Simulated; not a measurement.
Start from KBr in the rock salt structure (space group Fm-3m, No. 225; a = 6.706 Å). Axes: x, y, z lie along the cube axes.

(Cell as relaxed with PBE.)

Levels (PAW): PBE (420 eV, scalar-relativistic without spin-orbit coupling); PBEsol (420 eV, no spin-orbit coupling).

Each level relaxes its own structure.

```csv
base,PBE,PBEsol
volume per atom,37.69 Å³,35.12 Å³
lattice parameter a,6.706 Å,6.550 Å
band gap,4.31 eV,4.34 eV
```

The change: a free-standing slab of 4 layers (8 atoms, 2 a layer) is cut normal to the z axis, with 15 Å of vacuum and the in-plane cell held at bulk.

```json
[
 {"quantity": "excess energy per area of both faces (slab less bulk energy over the cell's area: twice a surface energy)", "PBE": "0.21 J/m²", "PBEsol": "?"},
 {"quantity": "valence-band top at Γ (three highest levels, from the VBM)", "PBE": "0.00, 0.00, -0.02 eV", "PBEsol": "?"},
 {"quantity": "shortest interatomic distance", "PBE": "3.307 Å", "PBEsol": "?"}
]
```

Q: Given the PBE results, estimate those of PBEsol.

A: 
- excess energy per area of both faces (slab less bulk energy over the cell's area: twice a surface energy), PBEsol: 0.23 J/m²
- valence-band top at Γ (three highest levels, from the VBM), PBEsol: 0.00, 0.00, -0.03 eV
- shortest interatomic distance, PBEsol: 3.237 Å

PBE's excess energy per area of both faces lies 0.026 J/m² below PBEsol's; PBE's shortest interatomic distance lies 0.070 Å above PBEsol's (2.2 %). Neither level is exact; PBEsol is the comparison here, not a measurement.

The excess energy carries the mismatch between the slab's and the bulk's meshes. Gaps are Kohn–Sham eigenvalue differences; semilocal functionals usually give less than the measured gap. Stability against distortions was not tested.
